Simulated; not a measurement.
**Energy of CdSe (space group No. 129) less that of wurtzite CdSe, by level of theory**

No measured value is used here. The phase of space group No. 129 is a hypothetical layered structure of the litharge type.

Question: Put these levels in order of the energy of CdSe (space group No. 129) less that of wurtzite CdSe that they give for CdSe, smallest first: PBE, PBE-D3(BJ), PBEsol.

Answer: PBE (415 meV/atom), PBE-D3(BJ) (430 meV/atom), PBEsol (442 meV/atom)

Each level is taken at its own relaxed cell. For the layered phase these cells differ strongly: c is 5.52 Å with PBE, 4.30 Å with PBEsol and 3.87 Å with PBE-D3(BJ). The program's density-functional and Hartree–Fock values are scalar-relativistic unless marked +SOC, with PAW data made under PBE.
